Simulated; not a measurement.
Li on the 1x1 (110) surface of zinc-blende InP (cut with top plane In + P), one in a 1x1 cell, energies for each (25.1 Å²). Energies are against an atom of bcc Li, without zero-point or thermal terms; each row is named by its start.

The numbers are results of PBE (plane waves to 420 eV, PAW), not measurements.

Model: 10-atom slab, 8.9 Å thick at the start under the adsorbate (thin: gaps and levels are the slab's own), 6x4x1 mesh, Fermi-Dirac 0.01 eV, dipole correction, 4 atoms held, the rest relaxed; each run with such symmetry as its start has; spin-polarised, no spin-orbit, no U, no dispersion correction.

A negative adsorption energy means that the adsorbate is more stable on the surface than in its reference. Starts that drift may end in the same place. Heights count from the host atoms within 0.3 Å of the top one. Moments of ungapped slabs depend on the mesh.

| starting site | E_ads (eV) | height (Å) | nearest host atom (Å) | bonded to | change of the vacuum step (eV) | lateral drift (Å) | moment (μB) |
|---|---|---|---|---|---|---|---|
| top P | -0.25 | 0.68 | P 2.45 | 3 In + P | -1.05 | 2.4 | 0.8 |
| top In | -0.50 | 0.37 | P 2.56 | 2 In + 2 P | -0.70 | 2.7 | 0.8 |
| hollow In-In-P-P | -0.25 | 0.68 | P 2.45 | 3 In + P | -1.05 | 0.4 | 0.8 |
| hollow beside P | -0.25 | 0.68 | P 2.45 | 3 In + P | -1.06 | 2.3 | 0.8 |
| bridge In-P (span 5.2 Å) | -0.50 | 0.39 | P 2.54 | 2 In + 2 P | -0.74 | 1.4 | 0.8 |
